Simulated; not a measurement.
Subject: the surface energy of the Ga(010) slab, the mean of its two faces. Reaction: 24 Ga (Cmce) → cell A.

Cell A: a slab of Ga (Cmce) cut along (010), 24 atoms, square cell of 4.58 Å (21.0 Å²), symmetry Pbcm within 0.02 Å, 21.6 Å thick under 16 Å of vacuum, in-plane vectors held at the crystal's; planes from bottom to top: Ga2 × 12; all atoms within 0.5 Å of the crystal's sites, in a cell too small to show a reconstruction; spin state with PBE: run without spin, k-point mesh 10×10×1.
```
CELL_PARAMETERS angstrom
      4.58365     0.00000     0.00000
      0.00000     4.58213     0.00000
      0.00000     0.00000    37.75140
ATOMIC_POSITIONS crystal
  Ga 0.50000 0.16903 0.21346
  Ga 0.50000 0.41206 0.31317
  Ga 0.50000 0.90976 0.27365
  Ga 0.50000 0.58335 0.37735
  Ga 0.00000 0.08794 0.31317
  Ga 0.00000 0.33097 0.21346
  Ga 0.00000 0.91665 0.37735
  Ga 0.00000 0.59024 0.27365
  Ga 0.50000 0.08184 0.41625
  Ga 0.50000 0.41903 0.51933
  Ga 0.50000 0.91903 0.48067
  Ga 0.50000 0.58184 0.58375
  Ga 0.00000 0.08097 0.51933
  Ga 0.00000 0.41816 0.41625
  Ga 0.00000 0.91816 0.58375
  Ga 0.00000 0.58097 0.48067
  Ga 0.50000 0.08335 0.62265
  Ga 0.50000 0.40976 0.72635
  Ga 0.50000 0.91206 0.68683
  Ga 0.50000 0.66903 0.78654
  Ga 0.00000 0.09024 0.72635
  Ga 0.00000 0.41665 0.62265
  Ga 0.00000 0.83097 0.78654
  Ga 0.00000 0.58794 0.68683
```

Reference: Ga (Cmce), 4 atoms in the cell, the relaxed perfect crystal repeated, atoms not moved again, k-point mesh 10×10×12 on the run's own vectors.

Computed with an electronic-structure code (plane waves, PAW), its PAW set soft_1, cutoff 420 eV. The structures are at rest with PBE, within the held lattices. Neutral cells; Fermi-Dirac smearing of at most 0.10 eV in the solids, energies taken to zero width. Larger cells are relaxed from a start prepared with the learned potential CHGNet till forces fall under 0.03 eV/Å, which some starts already meet. A dispersion term (D3(BJ), or D4 for r2SCAN) was computed beside these levels and is taken off wherever the name lacks it. Space groups of crystals are read within 0.01 Å. No zero-point or thermal terms. Cells are local rest points, mostly with their start's symmetry. No correction for cell size.

Q: Estimate the value that PBE returns for this input.

A: 0.90 J/m², for 24 Ga (Cmce) → cell A.

The program is a quantum-chemistry and plane-wave code.
